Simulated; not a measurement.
Worked example: zone-centre phonon calculation of SrAlGe (P-6m2, 3 atoms in the cell).

Method of the run: LDA (PW92), PAW files made with PBE (plane waves).

```xyz
3
Lattice="4.3773 0.0000 0.0000 -2.1886 3.7908 0.0000 0.0000 0.0000 4.8689" Properties=species:S:1:pos:R:3 pbc="T T T"
Sr     0.0000     0.0000     0.0000
Al     2.1886     1.2636     2.4344
Ge     0.0000     2.5272     2.4344
```

Reference input (self-consistent single point, DFT, PBEsol, plane waves, PAW files made with PBE): basis.ecutwfc = 420 eV; kpoints.mp_grid.grid = 9 9 7; hamiltonian.xc = pbesol; hamiltonian.pseudopotentials = {kind: paw} (an earlier, softer set of the program's PAW files); scf.occupations.method = gaussian; scf.occupations.width = 0.2 eV. This run's input differs from it in these lines:

Input:
```diff
@@ -15,3 +15,3 @@
 hamiltonian:
-  xc: pbesol
+  xc: lda
   pseudopotentials: { paw: { folder: ./paw }, kind: paw }
@@ -19,6 +19,4 @@
   occupations: { method: gaussian, width: 0.2 }
-output:
-  forces: true
-  eigenvalues: true
-  stress: true
+phonons:
+  method: dfpt
```

Output, abridged:

```
SCF iter   1: F=—  HF=-8174.913041 eV  |F-HF|=—  |Δ(HF+E_count)|=         —  Δρ=3.33e-2  dr2=1.30e0  ethr=3.10e-3  ⟨swp⟩=7.4  Hψ=11955  notcnv=0
all-band conjugate gradients solve this SCF's bands
preconditioner: auto → Kerker (q_TF=auto, 2.273 Å⁻¹)
SCF iter   2: F=—  HF=-8174.545027 eV  |F-HF|=—  |Δ(HF+E_count)|=   3.68e-1  Δρ=1.74e-2  dr2=3.96e-1  ethr=3.10e-3  ⟨swp⟩=2.4  Hψ=4343  notcnv=0
   [... lines left out ...]
SCF iter   9: F=—  HF=-8174.396656 eV  |F-HF|=—  |Δ(HF+E_count)|=   1.69e-8  Δρ=2.08e-6  dr2=6.73e-9  ethr=3.14e-10  ⟨swp⟩=2.0  Hψ=3043  notcnv=0
SCF iter  10: F=—  HF=-8174.396656 eV  |F-HF|=—  |Δ(HF+E_count)|=  8.96e-10  Δρ=6.17e-7  dr2=7.69e-10  ethr=2.49e-11  ⟨swp⟩=2.1  Hψ=3106  notcnv=0
SCF iter  11: F=—  HF=-8174.396656 eV  |F-HF|=—  |Δ(HF+E_count)|=  2.16e-10  Δρ=1.54e-7  dr2=3.56e-11  ethr=2.85e-12  ⟨swp⟩=2.8  Hψ=3183  notcnv=0
SCF iter  12: F=-8174.396656 eV  HF=-8174.396656 eV  |F-HF|=0.00e0  |Δ(HF+E_count)|=  7.28e-12  Δρ=4.84e-8  dr2=3.48e-12  ethr=1.00e-12  ⟨swp⟩=6.8  Hψ=9146  notcnv=0
SCF 1 converged in 12 iterations: F = -8174.396656 eV  dr2 = 3.48e-12
DFPT response loops at Γ: preconditioner auto → Kerker (q_TF=auto, 2.273 Å⁻¹) (partly filled bands, converged f_vac=0.000) …
Free energy (F): -8174.396656 eV
Internal energy: -8174.369207 eV  (E = F + TS)
E sigma→0 (E₀):  -8174.382931 eV
Entropy (-TS):   -0.027448 eV (-9.149 meV/atom)
Fermi energy:    7.284305 eV
--- Phonons (Γ-DFPT): 6 representative perturbations + reference, on 100 of 567 k-points (Σ response iterations 18) ---
  k mesh reduced under 4 symmetry operations, with k and −k counted as one. Each operation leaves every solved displacement unchanged or reverses it
  ASR residual: 4.476e-5 → 0.000e0 eV/Å²; symmetrization residual: 8.851e-6 eV/Å²
  ASR residual per site (eV/Å²): 4.48e-5 1.12e-5 1.34e-5
  Γ frequencies (cm⁻¹): 0.00 0.00 0.00 33.14 104.95 104.95 137.64 316.97 316.97
  non-analytic LO–TO correction: not included (Born effective charges unavailable; polar crystals: no LO–TO splitting at Γ)
```

The run converged in 12 iterations. 

Summary of the result:
| Quantity | Result |
|---|---|
| Free energy E − TS (on the zero of these files) | -8174.3967 eV |
| Fermi level (on the code's own zero) | 7.28 eV |
| Zone-centre frequencies (cm⁻¹; negative means imaginary) | 0, 0, 0, 33, 105, 105, 138, 317, 317 |

The starting cell comes from a database of computed structures (which also holds hypothetical and non-ambient phases and stackings), without a prior relaxation at this level. Its lattice was rescaled by a random factor within 2.5 % of one.

Cost on one core of a shared machine: roughly 90 s.
